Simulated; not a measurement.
Effective masses and thermopower of GaAs under load (space group Imm2)

Input:

```yaml
crystal:
  lattice:
    - [0.09190, 2.92018, 2.74576]
    - [2.92018, 0.09190, 2.74576]
    - [3.01208, 3.01208, 0.00000]
  atoms:
    - { symbol: Ga, position: [0.00425, 0.00425, 0.99575] }
    - { symbol: As, position: [0.24575, 0.24575, 0.25425] }
```

Calculation: r2SCAN with spin-orbit coupling, rigid bands (plane waves, PAW). Condition of this run: uniaxial stress along [110] of -6 GPa (compression positive) (the target of the relaxation). How the cell was made: cell and atoms relaxed with PBEsol, then loaded as said.

```json
{
  "band_gap": "0.45 eV",
  "electron conductivity mass (300 K, dilute)": "0.057 (x), 0.057 (y), 0.042 (z) mₑ",
  "hole conductivity mass (300 K, dilute)": "0.29 (x), 0.29 (y), 0.185 (z) mₑ",
  "effective density of states N_c (300 K)": "2.5e17 cm⁻³",
  "effective density of states N_v (300 K)": "2.8e18 cm⁻³",
  "density_of_states_mass_electrons": "0.047 mₑ",
  "density_of_states_mass_holes": "0.23 mₑ",
  "Seebeck coefficient, n-type 1e19 cm⁻³, 300 K": "-117 μV/K",
  "best n-type power factor at 300 K for τ = 10 fs (best axis; densities from 1e16 to 1e21 cm⁻³ tried, whether or not they can be reached)": "7.6 μW/(cm·K²) at 3e20 cm⁻³",
  "Seebeck coefficient, p-type 1e19 cm⁻³, 300 K": "166 μV/K",
  "best p-type power factor at 300 K for τ = 10 fs (best axis; densities from 1e16 to 1e21 cm⁻³ tried, whether or not they can be reached)": "7.0 μW/(cm·K²) at 3e20 cm⁻³"
}
```

Rigid bands; masses and Seebeck coefficients take one relaxation time τ for all states and one kind of carrier; polarons and phonon drag are left out. x, y and z are the Cartesian axes of the input, and "best axis" means the best of these three. Under load along [110] the principal axes in the xy plane are [110] and [1-10], along which the masses differ, though those along x and y are equal. Geometry: cell and atoms relaxed with PBEsol.
